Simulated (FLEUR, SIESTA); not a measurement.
A FLEUR input for a self-consistent single point of a sheet of SnS2 (3 atoms in the cell) (DFT, PBE, all-electron FLAPW (FLEUR, film geometry), scalar-relativistic valence):

Input of the input generator:

```
SnS2
&input film=t /
6.8246003227 0.0000004881 0.0000000000
-3.4123005841 5.9102770061 0.0000000000
0.0000000000 0.0000000000 14.5751371749 11.5751371749
1.0
1.0 1.0 1.0

3
50 0.0079780000 0.0130690000 0.0496397033
16 0.3362950000 0.6648360000 2.7875685874
16 0.6557270000 0.3220950000 -2.7875685874

&comp jspins=1 /
&kpt div1=9 div2=9 div3=1 /
&end /
```

```xml
<?xml version="1.0" encoding="UTF-8" standalone="no"?>
<fleurInput fleurInputVersion="0.39">
   <comment>
      SnS2                                                                                                
   </comment>
   <calculationSetup>
      <cutoffs Kmax="3.9" Gmax="11.7" GmaxXC="11.7" numbands="0"/>
      <scfLoop itmax="80" minDistance="0.00001" maxIterBroyd="40" imix="Anderson" alpha="0.05" precondParam="0.8" spinf="2.0"/>
      <coreElectrons ctail="T" frcor="F" kcrel="0" coretail_lmax="0"/>
      <xcFunctional name="pbe" relativisticCorrections="F"/>
      <magnetism jspins="1"/>
      <soc l_soc="F" theta="0.0" phi="0.0" spav="F"/>
      <expertModes spex="0" secvar="F"/>
      <geometryOptimization l_f="T" forcealpha="1.0" forcemix="BFGS" epsdisp="0.00001" epsforce="0.00001"/>
      <ldaU l_linMix="F" mixParam="0.05" spinf="1.0"/>
   </calculationSetup>
   <cell>
      <bzIntegration valenceElectrons="26.0" mode="hist" fermiSmearingEnergy="0.00499791">
         <kPointListSelection listName="default-1"/>
         <!-- k-points included here -->
         <xi:include xmlns:xi="http://www.w3.org/2001/XInclude" href="kpts.xml"> </xi:include>
      </bzIntegration>
      <!-- symmetry operations included here -->
      <xi:include xmlns:xi="http://www.w3.org/2001/XInclude" href="sym.xml"> </xi:include>
      <filmLattice scale="1.0" dVac="11.3200" dTilda="13.8200">
         <bravaisMatrixFilm>
            <row-1>    6.8246003227000003     0.0000004881000000</row-1>
            <row-2>   -3.4123005841000000     5.9102770061000003</row-2>
         </bravaisMatrixFilm>
         <vacuumEnergyParameters vacuum="1" spinUp="-.25" spinDown="-.25"/>
         <vacuumEnergyParameters vacuum="2" spinUp="-.25" spinDown="-.25"/>
      </filmLattice>
   </cell>
   <atomSpecies>
      <species name="Tin (Sn)" element="Sn" atomicNumber="50">
         <mtSphere radius="2.55" gridPoints="899" logIncrement="0.014"/>
         <atomicCutoffs lmax="10" lnonsphr="8"/>
         <electronConfig flipSpins="F">
            <coreConfig>(1s1/2) (2s1/2) (2p1/2) (2p3/2) (3s1/2) (3p1/2) (3p3/2) (4s1/2) (3d3/2) (3d5/2) (4p1/2) (4p3/2)</coreConfig>
            <valenceConfig>(5s1/2) (4d3/2) (4d5/2) (5p1/2) (5p3/2)</valenceConfig>
            <stateOccupation state="(5p1/2)" spinUp="0.3333333333333" spinDown="0.3333333333333"/>
            <stateOccupation state="(5p3/2)" spinUp="0.6666666666667" spinDown="0.6666666666667"/>
         </electronConfig>
         <energyParameters s="5" p="5" d="5" f="4"/>
         <lo type="SCLO" l="2" n="4" eDeriv="0"/>
      </species>
      <species name="Sulfur (S)" element="S" atomicNumber="16">
         <mtSphere radius="1.66" gridPoints="585" logIncrement="0.02"/>
         <atomicCutoffs lmax="6" lnonsphr="4"/>
         <electronConfig flipSpins="F">
            <coreConfig>(1s1/2) (2s1/2) (2p1/2) (2p3/2)</coreConfig>
            <valenceConfig>(3s1/2) (3p1/2) (3p3/2)</valenceConfig>
            <stateOccupation state="(3p1/2)" spinUp="0.6666666666667" spinDown="0.6666666666667"/>
            <stateOccupation state="(3p3/2)" spinUp="1.3333333333333" spinDown="1.3333333333333"/>
         </electronConfig>
         <energyParameters s="3" p="3" d="3" f="4"/>
      </species>
   </atomSpecies>
   <atomGroups>
      <atomGroup species="Tin (Sn)">
         <filmPos label="                   1">.0079780000 .0130690000 .0496397033</filmPos>
         <force calculate="T" relaxXYZ="TTT"/>
      </atomGroup>
      <atomGroup species="Sulfur (S)">
         <filmPos label="                   2">.3362950000 -.3351640000 2.7875685874</filmPos>
         <force calculate="T" relaxXYZ="TTT"/>
      </atomGroup>
      <atomGroup species="Sulfur (S)">
         <filmPos label="                   3">-.3442730000 .3220950000 -2.7875685874</filmPos>
         <force calculate="T" relaxXYZ="TTT"/>
      </atomGroup>
   </atomGroups>
   <output dos="F" band="F" slice="F">
      <checks vchk="F" cdinf="F"/>
      <bandDOS minEnergy="-.5*Htr" maxEnergy="0.5*Htr" sigma="0.015" storeEVData="T"/>
      <vacuumDOS vacdos="F" integ="F" star="F" nstars="0" locx1="0.0" locy1="0.0" locx2="0.0" locy2="0.0" nstm="0" tworkf="0.0"/>
      <unfoldingBand unfoldBand="F" supercellX="1" supercellY="1" supercellZ="1"/>
      <plotting iplot="0" polar="F">
         <plot TwoD="T" vec1="  1.0  0.0  0.0" vec2="  0.0  1.0  0.0" vec3="  0.0  0.0  1.0" zero="  0.0  0.0 -0.5" file="plot"/>
      </plotting>
      <chargeDensitySlicing numkpt="0" minEigenval="0.0" maxEigenval="0.0" nnne="0" pallst="F"/>
      <specialOutput eonly="F"/>
      <magneticCircularDichroism mcd="F" energyLo="-10.0" energyUp="0.0"/>
   </output>
  <!-- We include the file relax.xml here to enable relaxations (see documentation) -->
  <xi:include xmlns:xi="http://www.w3.org/2001/XInclude" href="relax.xml"> <xi:fallback/> </xi:include>
</fleurInput>
```

**Question.** Write the same calculation as an input for SIESTA.

**Answer.** This is the input that was run; spellings and numerical settings could be chosen otherwise.

```
# files in the folder: Sn.psml S.psml (PseudoDojo PBE standard)
SystemName  SnS2
SystemLabel siesta

NumberOfAtoms                3
NumberOfSpecies              2
%block ChemicalSpeciesLabel
  1 50 Sn
  2 16 S
%endblock ChemicalSpeciesLabel
LatticeConstant              1.0 Bohr
%block LatticeVectors
     6.824600390    0.000000000    0.000000000
    -3.412301140    5.910277192    0.000000000
     0.000000000    0.000000000   32.004966675
%endblock LatticeVectors
AtomicCoordinatesFormat      Bohr
%block AtomicCoordinatesAndAtomicSpecies
     0.009851298    0.077241413   16.035576473  1
     0.026458348    3.929365047   18.773505357  2
     3.375989604    1.903670732   13.198368182  2
%endblock AtomicCoordinatesAndAtomicSpecies

XC.functional                GGA
XC.authors                   PBE
PAO.BasisSize                DZP
PAO.EnergyShift              0.01 Ry
MeshCutoff                   350 Ry
%block kgrid.MonkhorstPack
    9   0   0  0.0
    0   9   0  0.0
    0   0   1  0.0
%endblock kgrid.MonkhorstPack
OccupationFunction           FD
ElectronicTemperature        136.0 meV

MaxSCFIterations             150
SCF.Mixer.Method             Pulay
SCF.Mixer.Weight             0.1
SCF.Mixer.History            8
SCF.DM.Tolerance             1.0E-05
Diag.ParallelOverK           true
WriteForces                  true
Charge.Mulliken              end
```

Basis settings and potentials, where a program has them, do not carry over. This input uses DFT, GGA PBE, numerical atomic orbitals DZP, PseudoDojo PBE standard norm-conserving potentials (rewritten from UPF to PSML).

The starting cell was generated: these elements placed on a structure prototype, without a prior relaxation; it need not be a known phase or ordering of this composition. Its atoms were displaced at random.
